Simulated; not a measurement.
Cubic perovskite CsCdF3 was calculated with r²SCAN+SOC (PAW).

Numerical settings: plane-wave cutoff 560 eV, 8×8×8 k mesh, Fermi–Dirac smearing 0.01 eV, PAW data made under PBE.

Computed points:

```tsv
V (Å³/atom)	E − E_lowest (meV/atom)	P (GPa)
16.862	14.83	4.70
17.220	6.32	2.94
17.579	1.51	1.38
17.938	0.00	0.00
18.297	1.41	-1.23
18.655	5.43	-2.32
19.014	11.73	-3.29
```

### Question
Estimate the bulk modulus and its pressure derivative from these points.

### Answer
V0 = 17.937 Å³/atom, B0 = 65.2 GPa, B′ = 5.0 (fit to the energies at full precision).

Note: the relaxation could not lower the start's symmetry, so the cell can be a saddle point above a distorted one.

Computed values are for the static lattice.
